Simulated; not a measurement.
System: AlH3 (R-3c, No. 167, 8 atoms in the cell; start mp-23933). Method: PBEsol (plane waves, PAW).

Run with plane-wave cutoff 500 eV, 12×12×12 k mesh, gaussian smearing 0.02 eV, scalar-relativistic PAW data made under PBE.

Cell (relaxed at this level):

```xyz
8
Lattice="2.1720 1.2540 3.9241 -2.1720 1.2540 3.9241 0.0000 -2.5080 3.9241" Properties=species:S:1:pos:R:3 pbc="T T T"
Al     0.0000     0.0000     0.0000
Al     0.0000     0.0000     5.8862
H      1.4173    -0.0531     6.8672
H     -1.4173     0.0531     4.9051
H     -0.6626     1.2540     6.8672
H      0.6626    -1.2540     4.9051
H     -0.7547    -1.2008     6.8672
H      0.7547     1.2008     4.9051
```

**Question.** Estimate the band gap that the calculation returns.

**Answer.** 
- band gap: 2.38 eV (on the SCF k mesh)

Note: the relaxation could not lower the start's symmetry, so the cell can be a saddle point above a distorted one.

Computed values are for the static lattice.

Computing time: roughly 60 core-seconds.

A start named mp-… is a Materials Project structure, which need not be a measured phase.
